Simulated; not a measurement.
Start of a relaxation of (AlSb)11/(InP)4 zinc blende (111) superlattice on GaSb:

```xyz
30
Lattice="4.3949 0.0000 0.0000 -2.1974 3.8061 0.0000 0.0000 0.0000 52.8902" Properties=species:S:1:pos:R:3 pbc="T T T"
Al     0.0000     0.0000     0.0000
Sb     0.0000     0.0000     2.6974
Al     0.0000     2.5374     3.5966
Sb     0.0000     2.5374     6.2941
Al     2.1974     1.2687     7.1932
Sb     2.1974     1.2687     9.8906
Al     0.0000     0.0000    10.7898
Sb     0.0000     0.0000    13.4872
Al     0.0000     2.5374    14.3864
Sb     0.0000     2.5374    17.0838
Al     2.1974     1.2687    17.9830
Sb     2.1974     1.2687    20.6804
Al     0.0000     0.0000    21.5796
Sb     0.0000     0.0000    24.2770
Al     0.0000     2.5374    25.1762
Sb     0.0000     2.5374    27.8736
Al     2.1974     1.2687    28.7728
Sb     2.1974     1.2687    31.4702
Al     0.0000     0.0000    32.3694
Sb     0.0000     0.0000    35.0668
Al     0.0000     2.5374    35.9660
Sb     0.0000     2.5374    38.6634
In     2.1974     1.2687    39.5295
P      2.1974     1.2687    42.0284
In     0.0000     0.0000    42.8614
P      0.0000     0.0000    45.3603
In     0.0000     2.5374    46.1933
P      0.0000     2.5374    48.6922
In     2.1974     1.2687    49.5252
P      2.1974     1.2687    52.0241
```

Method: PBE (plane waves to 420 eV, PAW). Scalar-relativistic, without spin–orbit coupling. Its k-point mesh 6×6×1, Fermi–Dirac width 0.01 eV.

Held fixed: cell quantities a, b, angles; free forces relaxed under 0.02 eV/Å.

**Question.** What does it relax into, and how much energy is released?

**Answer.** The energy falls by 0.413 eV, and the end has space group P3m1, which the start had and the run cannot lower.

```xyz
30
Lattice="4.3949 0.0000 0.0000 -2.1974 3.8061 0.0000 0.0000 0.0000 53.0300" Properties=species:S:1:pos:R:3 pbc="T T T"
Al     0.0000     0.0000     0.0013
Sb     0.0000     0.0000     2.6987
Al     0.0000     2.5374     3.5894
Sb     0.0000     2.5374     6.2859
Al     2.1974     1.2687     7.1825
Sb     2.1974     1.2687     9.8787
Al     0.0000     0.0000    10.7770
Sb     0.0000     0.0000    13.4726
Al     0.0000     2.5374    14.3712
Sb     0.0000     2.5374    17.0665
Al     2.1974     1.2687    17.9653
Sb     2.1974     1.2687    20.6603
Al     0.0000     0.0000    21.5592
Sb     0.0000     0.0000    24.2540
Al     0.0000     2.5374    25.1531
Sb     0.0000     2.5374    27.8477
Al     2.1974     1.2687    28.7470
Sb     2.1974     1.2687    31.4417
Al     0.0000     0.0000    32.3420
Sb     0.0000     0.0000    35.0380
Al     0.0000     2.5374    35.9370
Sb     0.0000     2.5374    38.6151
In     2.1974     1.2687    39.7662
P      2.1974     1.2687    42.3310
In     0.0000     0.0000    43.1133
P      0.0000     0.0000    45.6955
In     0.0000     2.5374    46.4778
P      0.0000     2.5374    49.0596
In     2.1974     1.2687    49.8362
P      2.1974     1.2687    52.4404
```
